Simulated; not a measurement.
System: B2O3 (P3₁21, No. 152). Method: PBE (plane waves, PAW).

Numerical settings: plane-wave cutoff 500 eV, scalar-relativistic PAW data made under PBE.

Computed at the level's own relaxed cell.

Problem. What does this level give for the equilibrium volume per atom, equilibrium lattice constant a and c axis length?

Solution. 
* **equilibrium volume per atom**: 9.97 Å³/atom
* **equilibrium lattice constant a**: 4.405 Å
* **c axis length**: 8.903 Å

Note: the volume lies 10 % above that of the published cell.

Computing time: roughly 8 core-minutes.
